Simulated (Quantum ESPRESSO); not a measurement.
## Input and output of a self-consistent single point for YGaNi (Pnma, 12 atoms in the cell) (Quantum ESPRESSO)

Method of the run: PBEsol, GBRV 1.5 ultrasoft (PBESOL) pseudopotentials (plane waves; Quantum ESPRESSO).

Input:

```fortran
&control
    calculation = 'scf'
    prefix = 'run'
    outdir = './tmp'
    pseudo_dir = './'
    tprnfor = .true.
    tstress = .true.
/
&system
    ibrav = 8
    A = 6.9024400000
    B = 4.3026900000
    C = 7.1931300000
    nat = 12
    ntyp = 3
    ecutwfc = 50
    ecutrho = 400
    occupations = 'smearing'
    smearing = 'methfessel-paxton'
    degauss = 0.0036749
/
&electrons
    conv_thr = 1e-10
    mixing_beta = 0.7
/
ATOMIC_SPECIES
Y     88.9058  y_pbesol_v1.4.uspp.F.UPF
Ga    69.7230  ga_pbesol_v1.4.uspp.F.UPF
Ni    58.6934  ni_pbesol_v1.4.uspp.F.UPF
ATOMIC_POSITIONS angstrom
Y     0.1164441628    3.2270175000    5.0254802745
Y     6.7859958372    1.0756725000    2.1676497255
Y     3.3347758372    1.0756725000    1.4289152745
Y     3.5676641628    3.2270175000    5.7642147255
Ga    1.2557609092    3.2270175000    0.5912752860
Ga    5.6466790908    1.0756725000    6.6018547140
Ga    2.1954590908    1.0756725000    4.1878402860
Ga    4.7069809092    3.2270175000    3.0052897140
Ni    5.5120124864    3.2270175000    0.6449360358
Ni    1.3904275136    1.0756725000    6.5481939642
Ni    4.8416475136    1.0756725000    4.2415010358
Ni    2.0607924864    3.2270175000    2.9516289642
K_POINTS automatic
3 5 3  0 0 0
```

Output, abridged:

```
     G-vector sticks info
     --------------------
     sticks:   dense  smooth     PW     G-vecs:    dense   smooth      PW
     Sum        3365    1691    473               194723    68871   10097

     bravais-lattice index     =            8
     lattice parameter (alat)  =      13.0437  a.u.
     unit-cell volume          =    1441.6413 (a.u.)^3
     number of atoms/cell      =           12
     number of atomic types    =            3
     number of electrons       =       192.00
     number of Kohn-Sham states=          115
     kinetic-energy cutoff     =      50.0000  Ry
     charge density cutoff     =     400.0000  Ry
     scf convergence threshold =      1.0E-10
     mixing beta               =       0.7000
     number of iterations used =            8  plain     mixing
     Exchange-correlation= SLA  PW   PSX  PSC
                           (   1   4  10   8   0   0   0)

     crystal axes: (cart. coord. in units of alat)
               a(1) = (   1.000000   0.000000   0.000000 )
               a(2) = (   0.000000   0.623358   0.000000 )
               a(3) = (   0.000000   0.000000   1.042114 )

     reciprocal axes: (cart. coord. in units 2 pi/alat)
               b(1) = (  1.000000  0.000000  0.000000 )
               b(2) = (  0.000000  1.604215  0.000000 )
               b(3) = (  0.000000  0.000000  0.959588 )

     ./y_pbesol_v1.4.uspp.F.UPF
     Pseudo is Ultrasoft + core correction, Zval = 11.0
     Using radial grid of  885 points,  6 beta functions with:
     Q(r) pseudized with  8 coefficients,  rinner =    1.200   1.200   1.200
                                                       1.200   1.200

     ./ga_pbesol_v1.4.uspp.F.UPF
     Pseudo is Ultrasoft + core correction, Zval = 19.0
     Using radial grid of  871 points,  6 beta functions with:
     Q(r) pseudized with  8 coefficients,  rinner =    1.250   1.250   1.250
                                                       1.250   1.250

     ./ni_pbesol_v1.4.uspp.F.UPF
     Pseudo is Ultrasoft + core correction, Zval = 18.0
     Using radial grid of  865 points,  6 beta functions with:
     Q(r) pseudized with 10 coefficients,  rinner =    0.980   0.980   0.980
                                                       0.980   0.980

     atomic species   valence    mass     pseudopotential
     Y                11.00    88.90580     Y ( 1.00)
     Ga               19.00    69.72300     Ga( 1.00)
     Ni               18.00    58.69340     Ni( 1.00)

      8 Sym. Ops., with inversion, found ( 6 have fractional translation)

   Cartesian axes

     site n.     atom                  positions (alat units)
         1        Y      tau(   1) = (   0.0168700   0.4675184   0.7280730  )
         2        Y      tau(   2) = (   0.9831300   0.1558395   0.3140411  )
         3        Y      tau(   3) = (   0.4831300   0.1558395   0.2070160  )
         4        Y      tau(   4) = (   0.5168700   0.4675184   0.8350981  )
         5        Ga     tau(   5) = (   0.1819300   0.4675184   0.0856618  )
         6        Ga     tau(   6) = (   0.8180700   0.1558395   0.9564523  )
         7        Ga     tau(   7) = (   0.3180700   0.1558395   0.6067188  )
         8        Ga     tau(   8) = (   0.6819300   0.4675184   0.4353953  )
         9        Ni     tau(   9) = (   0.7985600   0.4675184   0.0934359  )
        10        Ni     tau(  10) = (   0.2014400   0.1558395   0.9486781  )
        11        Ni     tau(  11) = (   0.7014400   0.1558395   0.6144930  )
        12        Ni     tau(  12) = (   0.2985600   0.4675184   0.4276211  )

     number of k points=    12  Methfessel-Paxton smearing, width (Ry)=  0.0037
                       cart. coord. in units 2pi/alat
        k(    1) = (   0.0000000   0.0000000   0.0000000), wk =   0.0444444
        k(    2) = (   0.0000000   0.0000000   0.3198626), wk =   0.0888889
        k(    3) = (   0.0000000   0.3208430   0.0000000), wk =   0.0888889
        k(    4) = (   0.0000000   0.3208430   0.3198626), wk =   0.1777778
        k(    5) = (   0.0000000   0.6416860   0.0000000), wk =   0.0888889
        k(    6) = (   0.0000000   0.6416860   0.3198626), wk =   0.1777778
        k(    7) = (   0.3333333   0.0000000   0.0000000), wk =   0.0888889
        k(    8) = (   0.3333333   0.0000000   0.3198626), wk =   0.1777778
        k(    9) = (   0.3333333   0.3208430   0.0000000), wk =   0.1777778
        k(   10) = (   0.3333333   0.3208430   0.3198626), wk =   0.3555556
        k(   11) = (   0.3333333   0.6416860   0.0000000), wk =   0.1777778
        k(   12) = (   0.3333333   0.6416860   0.3198626), wk =   0.3555556

     Dense  grid:   194723 G-vectors     FFT dimensions: (  90,  54,  90)

     Smooth grid:    68871 G-vectors     FFT dimensions: (  60,  40,  64)

     Initial potential from superposition of free atoms

     starting charge     179.9835, renormalised to     192.0000

     Self-consistent Calculation

     iteration #  1     ecut=    50.00 Ry     beta= 0.70
     Davidson diagonalization with overlap
     ethr =  1.00E-02,  avg # of iterations =  3.0

     total energy              =   -3172.28185955 Ry
     estimated scf accuracy    <     306.93068732 Ry

     iteration #  2     ecut=    50.00 Ry     beta= 0.70
     Davidson diagonalization with overlap
     ethr =  1.00E-02,  avg # of iterations =  5.2

     total energy              =   -3366.28065663 Ry
     estimated scf accuracy    <     629.14940352 Ry

     iteration #  3     ecut=    50.00 Ry     beta= 0.70
     Davidson diagonalization with overlap
     ethr =  1.00E-02,  avg # of iterations =  4.5

     total energy              =   -3410.11769104 Ry
     estimated scf accuracy    <      83.20652889 Ry

   [... 15 blocks of this kind left out ...]

     iteration # 19     ecut=    50.00 Ry     beta= 0.70
     Davidson diagonalization with overlap
     ethr =  1.07E-12,  avg # of iterations =  4.4

     total energy              =   -3403.53574083 Ry
     estimated scf accuracy    <          1.9E-10 Ry

     iteration # 20     ecut=    50.00 Ry     beta= 0.70
     Davidson diagonalization with overlap
     ethr =  1.00E-13,  avg # of iterations =  4.2

     End of self-consistent calculation

          k = 0.0000 0.0000 0.0000 (  8597 PWs)   bands (ev):

   -89.3022 -89.3022 -89.3022 -89.3022 -80.2306 -80.2306 -80.2305 -80.2305
   -80.1973 -80.1972 -80.1972 -80.1972 -80.1940 -80.1939 -80.1939 -80.1939
   -49.8681 -49.8681 -49.8680 -49.8680 -49.8545 -49.8545 -49.8543 -49.8543
   [... 12 lines left out ...]

          k = 0.0000 0.0000 0.3199 (  8630 PWs)   bands (ev):

   -89.3022 -89.3022 -89.3022 -89.3022 -80.2306 -80.2306 -80.2306 -80.2305
   -80.1973 -80.1973 -80.1973 -80.1972 -80.1940 -80.1940 -80.1939 -80.1939
   -49.8681 -49.8681 -49.8680 -49.8680 -49.8545 -49.8545 -49.8543 -49.8543
   [... 12 lines left out ...]

   [... 10 blocks of this kind left out ...]

     the Fermi energy is    13.3762 ev

!    total energy              =   -3403.53574083 Ry
     estimated scf accuracy    <          4.9E-11 Ry
     smearing contrib. (-TS)   =       0.00005132 Ry
     internal energy E=F+TS    =   -3403.53579216 Ry

     The total energy is F=E-TS. E is the sum of the following terms:
     one-electron contribution =   -2541.97850307 Ry
     hartree contribution      =    1362.41278415 Ry
     xc contribution           =    -442.00436271 Ry
     ewald contribution        =   -1781.96571053 Ry

     convergence has been achieved in  20 iterations

     Forces acting on atoms (cartesian axes, Ry/au):

     atom    1 type  1   force =     0.00181646    0.00000000   -0.00124069
     atom    2 type  1   force =    -0.00181646    0.00000000    0.00124069
     atom    3 type  1   force =    -0.00181646   -0.00000000   -0.00124069
     atom    4 type  1   force =     0.00181646    0.00000000    0.00124069
     atom    5 type  2   force =     0.00060331    0.00000000   -0.00192821
     atom    6 type  2   force =    -0.00060331   -0.00000000    0.00192821
     atom    7 type  2   force =    -0.00060331    0.00000000   -0.00192821
     atom    8 type  2   force =     0.00060331    0.00000000    0.00192821
     atom    9 type  3   force =    -0.00207692    0.00000000   -0.00062287
     atom   10 type  3   force =     0.00207692    0.00000000    0.00062287
     atom   11 type  3   force =     0.00207692    0.00000000   -0.00062287
     atom   12 type  3   force =    -0.00207692    0.00000000    0.00062287

     Total force =     0.007382     Total SCF correction =     0.000010

          total   stress  (Ry/bohr**3)                   (kbar)     P=      -25.60
  -0.00019353   0.00000000   0.00000000          -28.47        0.00        0.00
   0.00000000  -0.00018435   0.00000000            0.00      -27.12        0.00
   0.00000000   0.00000000  -0.00014416            0.00        0.00      -21.21

   JOB DONE.
```

The run converged in 20 iterations.

The starting cell comes from a database of computed structures (which also holds hypothetical and non-ambient phases and stackings), without a prior relaxation at this level. Spin polarisation is off.

Cost on one core of a shared machine: roughly 10 min.
